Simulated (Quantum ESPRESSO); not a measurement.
# Convergence test for Sc5Si3 (P6_3/mcm, 16 atoms in the cell)

Space group P6₃/mcm (No. 193); a = 7.895 Å, b = 7.895 Å, c = 5.845 Å, α = 90.00°, β = 90.00°, γ = 120.00°

```tsv
atom	site	symmetry	x	y	z
Sc	6g	m2m	0.2416	0.2416	0.7500
Sc	4d	3.2	0.3333	0.6667	0.0000
Si	6g	m2m	0.3947	0.3947	0.2500
```

Method of the run: PBEsol, GBRV 1.5 ultrasoft (PBESOL) pseudopotentials (plane waves; Quantum ESPRESSO 7.5).

The starting cell comes from a database of computed structures (which also holds hypothetical and non-ambient phases and stackings), without a prior relaxation at this level. In the base run, with a pressure of about -3 GPa the cell is away from its equilibrium volume at this level.

Held fixed: ecutwfc = 50 Ry; ecutrho = 400 Ry; occupations = smearing; smearing = fd; degauss = 0.0036749 Ry; potentials = {Sc: sc_pbesol_v1.uspp.F.UPF, Si: si_pbesol_v1.uspp.F.UPF}; K_POINTS = automatic 3 3 4 0 0 0.

ΔF is the free energy per atom less that of the last row (1e-10 Ry).

The series runs over conv_thr = 0.0001 Ry; 1e-05 Ry; 1e-07 Ry; 1e-10 Ry.

Problem. From which setting on does the largest force stay within 0.02 eV/Å of the last one?

Solution. From conv_thr = 1e-07 Ry on; the one before it is off by 0.043 eV/Å. The last two settings give 0.083 and 0.084 eV/Å, so the force has settled well within the tolerance asked.

```
conv_thr   ΔF (meV/atom)  pressure (GPa)  largest force (eV/Å)  iterations
---------  -------------  --------------  --------------------  ----------
0.0001 Ry           0.01           -3.01                 0.041           9
1e-05 Ry            0.01           -3.01                 0.041           9
1e-07 Ry            0.00           -3.02                 0.083          12
1e-10 Ry            0.00           -3.01                 0.084          14
```

Left out of this page: 1 run of the series outside the window shown, repeating another row's setting, or not comparable.
